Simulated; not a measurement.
The parent structure is KMgF3 in the cubic perovskite structure (space group Pm-3m, No. 221; a = 4.054 Å). Axes: x, y, z lie along the cube axes.

All numbers come from plane-wave PAW DFT at the PBE level (unnamed code 420 eV), no spin-orbit coupling.

Strains are applied to the cell and any free atomic positions relax; under biaxial strain the out-of-plane vector relaxes too.

One change was made to it. Results:

The pressure goes from zero to 2.93 GPa; the energy grows by 4.7 meV/atom.

Q: Which change produced these results?
(A) biaxial strain −0.95 %, plane normal [111], relaxed out of plane
(B) isotropic strain −1.34 %
(C) isotropic strain −1.62 %
(D) biaxial strain −2.53 %, plane normal [110], relaxed out of plane

A: B, isotropic strain −1.34 %. For comparison, the energy relative to the base in the other runs: biaxial strain −2.53 %, plane normal [110], relaxed out of plane gives +7.9 meV/atom; isotropic strain −1.62 % gives +6.9 meV/atom; biaxial strain −0.95 %, plane normal [111], relaxed out of plane gives +1.1 meV/atom.

Whether these cells are dynamically stable was not tested.
